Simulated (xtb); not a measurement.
xtb 6.7.1, GFN2-xTB: Ta(O)(NEt2)2(OSiH3) (CC[N](CC)[Ta](=[O])([O][SiH3])[N](CC)CC), 37 atoms. The geometry is a generated start, not checked to be a minimum at this level.

- run flags: --grad
- method: GFN2-xTB
- --acc: 1 (default)
- --etemp (K): 300 (default)
- basis functions: 91
- valence electrons: 86

Charge 0 and multiplicity 1 are set for this test and not shown to be the ground state.

One run each on 1 thread. Values of broydamp tried: 0.02, 0.05, 0.1, 0.2, 0.4 (default), 0.6, 0.8, 1.

Task: Which value of broydamp needs the fewest SCC iterations, and what happens away from it?

Result: Fewest SCC iterations, within one of each other: 0.2 with 16, 0.4 (default) with 16, 0.6 with 17. The count rises to 26 at 0.02. All converge to one solution.

| broydamp | SCC iterations | end |
|---|---|---|
| 0.02 | 26 | same solution |
| 0.05 | 21 | same solution |
| 0.1 | 19 | same solution |
| 0.2 | 16 | same solution |
| 0.4 (default) | 16 | same solution |
| 0.6 | 17 | same solution |
| 0.8 | 18 | same solution |
| 1 | 21 | same solution |
